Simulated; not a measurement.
Cell and atoms of amorphous As22Te33: The frame is taken from the quench, at a set temperature of 300 K (mean kinetic temperature of the stretch 303 K), run with the CHGNet potential and a short-range wall. The volume is set by the preparation, not predicted. It is a model cell: composition and starting density were chosen by hand, and all elements were melted together. Levels lie close to the Fermi energy in this frame, and no moments were tried. The stretch lasted under a few ps.

```
As2Te3
1.0
   12.27371     0.00000     0.00000
    0.00000    12.27371     0.00000
    0.00000     0.00000    12.27371
As Te
22 33
Direct
  0.22852   0.79361   0.67782
  0.11918   0.72754   0.39700
  0.72518   0.17661   0.04899
  0.04813   0.73234   0.58976
  0.87338   0.87862   0.01174
  0.26494   0.54980   0.17537
  0.38793   0.37259   0.19224
  0.57683   0.19391   0.18796
  0.68026   0.74153   0.67185
  0.94930   0.73374   0.88923
  0.56146   0.52182   0.82585
  0.28584   0.79540   0.48377
  0.47513   0.42876   0.35666
  0.83092   0.09213   0.53631
  0.57394   0.66119   0.33675
  0.96917   0.44605   0.34157
  0.83637   0.84687   0.75154
  0.83253   0.57006   0.89839
  0.21989   0.25268   0.24112
  0.73371   0.55497   0.72766
  0.65977   0.32470   0.31687
  0.17799   0.54291   0.36026
  0.63854   0.10919   0.41510
  0.71974   0.90431   0.19784
  0.65318   0.07522   0.66314
  0.26144   0.99790   0.43761
  0.05485   0.44077   0.11517
  0.15910   0.92438   0.86239
  0.85825   0.85991   0.52551
  0.94900   0.98827   0.22861
  0.57485   0.98817   0.06658
  0.41796   0.19452   0.90815
  0.94485   0.09841   0.97794
  0.37595   0.90071   0.81156
  0.60432   0.81942   0.86288
  0.36269   0.26215   0.44133
  0.45578   0.34206   0.71295
  0.99050   0.42644   0.88381
  0.04432   0.79700   0.10638
  0.53408   0.79200   0.48733
  0.05181   0.20960   0.42328
  0.69853   0.58198   0.14588
  0.63006   0.52527   0.49973
  0.06326   0.51738   0.55099
  0.84033   0.32971   0.14774
  0.82076   0.31865   0.58695
  0.32668   0.03850   0.22468
  0.37862   0.59923   0.71040
  0.85386   0.63577   0.31348
  0.30781   0.41561   0.88424
  0.92530   0.21365   0.76669
  0.38804   0.75107   0.19452
  0.51687   0.64816   0.02284
  0.20339   0.14864   0.04997
  0.16750   0.31667   0.59478
```

The numbers are results of PBE, scalar-relativistic without spin-orbit coupling, PAW (unnamed code default set, large-core Te) (plane waves to 420 eV), not measurements. Sampling: one k-point at (1/4, 1/4, 1/4); Fermi-Dirac width 0.05 eV; no spin polarisation. One k-point is coarse where levels lie close to the Fermi energy, as here: forces can move by some tenths of an eV/Å on a denser mesh.

Problem. What static pressure (without the ions' kinetic part) does the frame have on this sampling and cutoff?

Solution. 1.35 GPa

Problem. Give the DFT forces beside those of the CHGNet potential, and the mean absolute difference of the components.

Solution. 
```tsv
atom	Fx	Fy	Fz	Fx CHGNet	Fy CHGNet	Fz CHGNet
As1	0.12	-0.45	0.57	-0.23	-0.35	-0.03
As2	-1.00	0.96	-0.85	-0.17	0.42	-0.17
As3	-0.51	0.35	-0.32	-0.04	-0.04	0.18
As4	-0.75	-0.03	-0.41	-0.09	0.23	0.05
As5	-0.10	-0.12	-0.17	-0.24	0.04	0.17
As6	0.22	-0.15	-0.65	0.18	-0.08	0.11
As7	-0.69	0.21	-1.67	-0.67	0.31	-0.46
As8	-0.02	-0.02	0.00	0.16	0.16	0.02
As9	0.33	0.16	0.27	0.29	0.17	0.12
As10	0.36	-0.47	-1.08	0.04	0.10	-0.31
As11	-0.58	-0.42	-0.35	-0.50	-0.36	-0.13
As12	1.28	-0.26	-0.25	0.48	-0.16	-0.10
As13	0.23	-0.27	0.54	0.25	-0.27	0.06
As14	-0.35	0.49	0.19	-0.28	0.15	0.18
As15	-0.15	-0.34	-0.60	0.01	-0.28	-0.46
As16	0.55	0.62	-0.11	0.40	0.39	-0.23
As17	-0.21	0.33	-0.10	0.01	0.10	-0.02
As18	-0.20	0.21	1.14	0.03	0.04	0.43
As19	0.32	0.08	0.25	0.33	-0.11	0.18
As20	-0.20	-0.47	-1.08	-0.03	-0.22	-0.28
As21	0.03	0.02	0.53	-0.26	-0.19	0.05
As22	0.25	-0.95	-0.08	-0.05	-0.45	-0.46
Te23	-0.24	0.46	-0.16	0.08	0.28	0.05
Te24	0.82	-0.86	1.22	1.18	-0.57	0.98
Te25	0.02	-0.37	-0.16	0.29	0.05	-0.42
Te26	-0.38	0.49	0.39	-0.07	0.27	0.07
Te27	0.47	0.11	0.25	0.00	0.11	0.11
Te28	-0.71	0.34	0.18	0.10	0.02	0.01
Te29	0.44	-0.32	-0.02	-0.08	0.14	0.00
Te30	0.32	0.13	0.71	-0.07	-0.28	-0.21
Te31	-1.17	-0.01	-1.07	-0.90	0.67	-0.92
Te32	-0.46	0.11	-0.03	-0.28	0.49	-0.19
Te33	0.08	-0.34	0.30	-0.25	0.08	-0.09
Te34	0.76	0.53	-0.17	0.04	0.19	0.10
Te35	0.29	0.35	0.52	0.05	0.08	-0.08
Te36	0.36	0.20	0.73	-0.11	0.00	0.05
Te37	0.27	0.00	0.36	0.09	0.14	0.58
Te38	0.39	-0.19	-0.35	0.01	-0.08	-0.06
Te39	-0.20	0.48	0.52	0.15	0.09	0.17
Te40	-0.48	0.83	0.53	-0.28	0.50	0.21
Te41	-0.24	0.05	0.31	0.10	0.20	-0.08
Te42	0.48	-0.40	-0.14	0.19	0.00	0.12
Te43	0.78	-0.33	0.49	0.21	0.03	0.09
Te44	-0.89	-0.38	1.52	-0.33	-0.18	0.56
Te45	-0.12	0.43	0.32	0.00	-0.06	0.16
Te46	-0.19	0.52	-0.42	0.04	-0.43	0.19
Te47	0.22	-0.05	-0.14	-0.23	0.08	0.00
Te48	0.01	0.16	0.09	0.06	-0.12	0.14
Te49	0.61	-0.12	0.47	0.15	-0.29	0.06
Te50	0.43	-0.30	-0.30	0.39	-0.27	-0.21
Te51	0.10	0.10	-0.18	-0.11	0.14	-0.10
Te52	-0.01	0.05	0.09	-0.08	-0.49	0.03
Te53	-0.84	0.02	-0.43	-0.25	-0.02	-0.01
Te54	0.06	-0.25	-0.94	0.22	0.04	-0.06
Te55	0.08	-0.92	-0.29	0.07	-0.40	-0.14
```
(forces in eV/Å)
Mean absolute difference 0.310 eV/Å against an r.m.s. DFT component of 0.50 eV/Å.
